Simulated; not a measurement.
Functionals compared on the (100) surface of zinc-blende AlSb in its 1x1 cell (cut with top plane Sb, bottom plane Sb), relaxed from an ideal cut (the real face may reconstruct), outermost plane spacing 1.56 Å in the ideal cut (one of several cuts of this face), with 1 Sb a cell over the bulk's ratio, in the program (plane waves, PAW). The structure was relaxed with PBE; the other rows are single points on it, each with its references at the same level. Cutoff 420 eV (500 eV for r2SCAN).

Model: 9-atom slab, Al4Sb5, 12.4 Å thick at the start, 6x6x1 mesh, Fermi-Dirac 0.025 eV, dipole correction, all atoms relaxed; held to the start's symmetry, so lower structures may exist; spin-polarised from one start with parallel moments (other orders not tried), no spin-orbit, no U. The slab shows no gap on its mesh. The ionisation potential is counted from the bulk's valence band edge, lined up with the slab, not from the slab's own highest filled state; it falls below the work function because the slab's Fermi level lies under that edge. The starting moment vanished. These notes are the PBE run's. r2SCAN: The program's check for a lower electronic state was not made.

```tsv
functional	work function of the top face (eV)	ionisation potential (eV)	rough cost of the single point
PBE	5.40	5.30	–
LDA	5.63	5.51	very roughly 70 core-seconds
PBEsol	___	___	around 70 core-seconds (rough)
RPBE	5.33	5.24	around 80 core-seconds (rough)
r2SCAN	5.66	5.60	roughly 3 core-minutes
```

Question: Complete the blanks.

Answer: 
- PBEsol, work function of the top face (eV): 5.45
- PBEsol, ionisation potential (eV): 5.34

The program is an electronic-structure code.
